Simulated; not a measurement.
HgF2: response to strain

Base system: HgF2 in the fluorite structure (space group Fm-3m, No. 225; a = 5.539 Å). Axes: x, y, z lie along the cube axes.

Strains are applied to the cell and any free atomic positions relax; under biaxial strain the out-of-plane vector relaxes too.

Level of theory: DFT with PBEsol, PAW potentials and a 420 eV plane-wave cutoff, spin-orbit coupling left out.

Notes on the quantities. energy relative to the base: free energy F.

| biaxial strain, plane normal [111], relaxed out of plane (%) | energy relative to the base (meV/atom) |
|---|---|
| 0 | 0.0 |
| 0.42 | 0.0 |
| 0.83 | 0.2 |
| 1.25 | 0.4 |
| 2.08 | ? |
| 2.5 | 1.3 |

**Question.** Fit ΔE = Aε² + Bε³ (ε in %) to the rows shown and predict the withheld row.

**Answer.** Least squares on the printed values gives A = 0.302 and B = -0.038 meV/atom (largest residual 0.1 meV/atom); this predicts 1.0 meV/atom, and the run gives 0.9 meV/atom, in agreement.

Stability against distortions was not tested.
